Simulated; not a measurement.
Seebeck coefficient (μV/K, mean over directions) of n-type Si$_{3}$N$_{4}$ (P6_3/m) against carrier density, the program with PBEsol, rigid bands. Computed gap 4.19 eV; densities at which minority carriers matter at this gap, or further valleys turn the trend, are left out. Conductivity mass 0.50 mₑ (harmonic mean over directions), N_c = 1.7e19 cm⁻³ at 300 K.

```json
[
 {"electron density": "1e16 cm⁻³", "300 K": "-854", "500 K": "-929"},
 {"electron density": "1e17 cm⁻³", "300 K": "-656", "500 K": "-730"},
 {"electron density": "1e18 cm⁻³", "300 K": "-458", "500 K": "-532"},
 {"electron density": "3e18 cm⁻³", "300 K": "-364", "500 K": "(withheld)"},
 {"electron density": "1e19 cm⁻³", "300 K": "-264", "500 K": "-336"},
 {"electron density": "3e19 cm⁻³", "300 K": "(withheld)", "500 K": "-247"},
 {"electron density": "1e20 cm⁻³", "300 K": "-99", "500 K": "-162"},
 {"electron density": "3e20 cm⁻³", "300 K": "-59", "500 K": "(withheld)"}
]
```

**Question.** What belongs in the gaps?

**Answer.** 
- 3e18 cm⁻³, 500 K: -438
- 3e19 cm⁻³, 300 K: -178
- 3e20 cm⁻³, 500 K: -120

Rigid bands with a gap fixed in temperature, one relaxation time for all states, no polarons or phonon drag, and whether or not such doping can be reached. Spin-orbit coupling is left out.
